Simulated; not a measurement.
# One-dimensional CCl2 body, 6 atoms a period

Levels: PBE (plane waves to 420 eV, PAW); r2SCAN (plane waves to 500 eV, PAW); HSE06. Unmarked values and the geometry are of the first. Mesh 1×1×116. No spin polarisation. Isolated but for its images some 11 Å away. A hypothetical model. It keeps the symmetry and period of its start, so it need not be a minimum against all distortions. Pairing along the axis, which can open a gap, is among the distortions not tried. On relaxing, bonds broke or formed, so the name tells the start alone. HSE06 ran on a 1×1×6 mesh and at PBE's edge points. Buckling under compression is shut out by symmetry and the short period.

| Property | Result |
|---|---|
| period along the axis (6 atoms) | 3.030 Å |
| largest distance between nuclei across the axis | 4.11 Å |
| PBE gap | 1.83 eV, direct at Γ |
| electron mass along the axis (PBE) | 0.24 mₑ |
| hole mass along the axis (PBE) | 0.34 mₑ |
| r2SCAN gap at this geometry | 2.04 eV |
| HSE06 gap at this geometry | 3.09 eV |
| axial stiffness dF/dε | 56 nN |

```yaml
crystal:
  lattice:
    - [14.00000, 0.00000, 0.00000]
    - [0.00000, 14.00000, 0.00000]
    - [0.00000, 0.00000, 3.02971]
  atoms:
    - { symbol: C, position: [0.46780, 0.50000, 0.00000] }
    - { symbol: C, position: [0.53220, 0.50000, 0.50000] }
    - { symbol: Cl, position: [0.39639, 0.60378, 0.00000] }
    - { symbol: Cl, position: [0.39639, 0.39622, 0.00000] }
    - { symbol: Cl, position: [0.60361, 0.60378, 0.50000] }
    - { symbol: Cl, position: [0.60361, 0.39622, 0.50000] }
```
